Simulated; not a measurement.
# Short convergence ladders for Os (P-3m1, 2 atoms in the cell)

```yaml
crystal:
  lattice:
    - [1.35817, -2.35243, 0.00000]
    - [1.35817, 2.35243, 0.00000]
    - [0.00000, 0.00000, 4.29840]
  atoms:
    - { symbol: Os, position: [0.33333, 0.66667, 0.26163] }
    - { symbol: Os, position: [0.66667, 0.33333, 0.75000] }
```

Base method: PBE (plane waves, PAW).

Base settings: basis.ecutwfc = 420 eV; kpoints.mp_grid.grid = 14 14 8; hamiltonian.xc = pbe; hamiltonian.pseudopotentials = {kind: paw} (the program's default PAW files); scf.occupations.method = fermi_dirac; scf.occupations.width = 0.1 eV.

The count of work is k-points × plane waves × bands × iterations; it is no time. 

**The width of Fermi-Dirac smearing**

In this ladder: kpoints.mp_grid.grid = 23 23 13.

Narrow widths need finer meshes than wide ones, so the last steps can hold mesh noise.

Only quantities that move along the ladder and can be compared are tabulated; pressure and forces are left out, as mesh noise rules them at narrow widths.

```csv
scf.occupations.width,free energy less the last step's (meV/atom),energy extrapolated to zero width less the last step's (meV/atom)
1 eV,-1238.41,99.29
0.5 eV,-266.33,27.57
0.3 eV,-86.88,5.38
0.2 eV,-35.82,1.90
0.1 eV,-6.67,0.58
0.05 eV,0.00,0.00
```

Widest scf.occupations.width that holds the free energy within 5 meV/atom: not settled: the last two steps still differ by 6.7 meV/atom, over half the tolerance, so the ladder does not show it.

Widest scf.occupations.width that holds the energy extrapolated to zero width within 1 meV/atom: not settled: the last two steps still differ by 0.58 meV/atom, over half the tolerance, so the ladder does not show it.

The extrapolation to zero width removes most of the smearing's effect on the energy.

**The width of Methfessel-Paxton smearing**

In this ladder: kpoints.mp_grid.grid = 23 23 13; scf.occupations.method = methfessel_paxton.

Narrow widths need finer meshes than wide ones, so the last steps can hold mesh noise.

Only quantities that move along the ladder and can be compared are tabulated; pressure and forces are left out, as mesh noise rules them at narrow widths.

```csv
scf.occupations.width,free energy less the last step's (meV/atom)
1 eV,10.32
0.5 eV,1.84
0.3 eV,1.02
0.2 eV,0.45
0.1 eV,0.05
0.05 eV,0.00
```

Widest scf.occupations.width that holds the free energy within 2 meV/atom of the last step, with all finer ones: 0.5 eV; the step before is off by 10 meV/atom.

**The mesh under tetrahedron occupations**

In this ladder: scf.occupations.method = tetrahedron; scf.occupations.width = default.

Only quantities that move along the ladder and can be compared are tabulated.

| kpoints.mp_grid.grid | free energy less the last step's (meV/atom) | pressure (GPa) | largest difference of a force vector from the last step's (eV/Å) | count of work / last |
|---|---|---|---|---|
| 6 6 3 | 76.09 | 18.73 | 0.024 | 0.011 |
| 7 7 4 | 23.18 | 18.00 | 0.050 | 0.019 |
| 9 9 5 | -4.49 | 17.34 | 0.009 | 0.029 |
| 11 11 6 | 2.29 | 17.51 | 0.022 | 0.049 |
| 14 14 8 | 1.26 | 17.53 | 0.012 | 0.099 |
| 17 17 9 | 0.47 | 17.50 | 0.002 | 0.15 |
| 21 21 12 | 0.39 | 17.51 | 0.002 | 0.31 |
| 26 26 14 | 0.18 | 17.50 | 0.001 | 0.53 |
| 32 32 18 | 0.00 | 17.49 | 0.000 | 1.0 |

Coarsest kpoints.mp_grid.grid that holds the pressure within 0.05 GPa of the last step, with all finer ones: 11 11 6, at 0.049 of the last step's count of work; the step before is off by 0.15 GPa.

Coarsest kpoints.mp_grid.grid that holds the forces within 0.005 eV/Å of the last step, with all finer ones: 17 17 9, at 0.15 of the last step's count of work; the step before is off by 0.012 eV/Å.

Coarsest kpoints.mp_grid.grid that holds the free energy within 1 meV/atom of the last step, with all finer ones: 17 17 9, at 0.15 of the last step's count of work; the step before is off by 1.3 meV/atom.

On the base run: the starting cell has typed, rounded lattice constants, without a prior relaxation at this level. Its lattice was rescaled by up to half a per cent. One atom was moved a little off its site on purpose. Spin polarisation is off. In the base run, with a pressure of about 18 GPa the cell is away from its equilibrium volume at this level. The program's pressure includes its estimate of the finite-basis (Pulay) stress.

Left out of this page: 4 runs of the series outside the window shown, repeating another row's setting, or not comparable.

Keys are those of the program.
